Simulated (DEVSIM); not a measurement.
System: Ti/Ta2O5/SiO2/n-Si capacitor, at 250 K.

```tsv
layer (left to right)	material	thickness (nm)	Nd (cm⁻³)
1	Ta2O5	15.0	-
2	SiO2	0.600	-
3	Si	7700	5.6e15
```

Metal gate on the left, work function 4.33 eV. Fixed charge at the semiconductor interface -3.8e11 cm⁻² (in units of +e); no interface traps.

This is a model device: material constants are rounded textbook-type values typed into the input, and sizes, dopings and lifetimes were drawn at random. Values at 300 K; Nc and Nv go as T^1.5, mobilities as T to minus their exponent, the gap by Varshni's rule with the affinity fixed.

```csv
parameter,Ta2O5,SiO2,Si
gap (eV),4.4,9,1.124
affinity (eV),3.3,0.9,4.05
permittivity,24,3.9,11.7
Nc (cm⁻³),-,-,2.86e19
Nv (cm⁻³),-,-,3.1e19
Varshni α (eV/K),-,-,0.000473
Varshni β (K),-,-,636
```

Simulated with DEVSIM: 1D Poisson equation in equilibrium, Boltzmann statistics, complete ionisation; no quantum confinement or tunnelling. Metal contacts follow the ideal Schottky-Mott rule: no Fermi-level pinning, no interface dipoles.

The interface trap density was swept, all else fixed.

```tsv
interface trap density (cm^-2 eV^-1)	flat-band voltage (V)	threshold voltage (band bending 2φF) (V)	minimum of the low-frequency capacitance (μF/cm²)
0	0.16	-0.66	0.0270
1e10	0.16	-0.66	0.0285
1e11	0.16	-0.66	0.0418
3e11	0.17	-0.67	0.0705
1e12	0.21	-0.71	0.161
2e12	0.27	-0.77	0.266
```

From the first row to the last the flat-band voltage goes from 0.16 to 0.27. From the first row to the last the threshold voltage (band bending 2φF) goes from -0.66 to -0.77.
